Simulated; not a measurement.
A stack in vacuum: Co-slab (√7×√7) on CaF2(111)-slab (√3×√3), started at antiparallel, no shift (layers strained to one cell; started ferromagnetic); the local minimum reached from a spacing of 2.2 Å, and another start can end elsewhere.

Level of theory: PBE+D3(BJ) (plane waves to 420 eV, PAW). Spin–orbit coupling is left out. Its k-point mesh 6×6×1, Fermi–Dirac width 0.05 eV. A dipole correction is on.

Q: Predict its spacing, binding and band alignment.

A: The gap between facing atomic planes is 2.49 Å and the step of the vacuum level across the stack (top less bottom) is +0.72 eV. The in-plane strain of Co-slab against the same thin slab relaxed alone comes out as +0.8 %. The interaction energy of the frozen layers comes out as -33.1 meV/Å² and the interaction energy without the D3 term at this geometry is +1.3 meV/Å². The work functions of the lower and upper faces is 4.29 and 5.01 eV. The estimate of the barrier from a rigid shift of the sheet's edges is withheld, since binding this strong or this close can mix the sheet's bands with the metal's. The work function of the free Co-slab face is 4.98 eV and the electron barrier by the Schottky–Mott rule, from the layers frozen as in the stack is 3.72 eV.
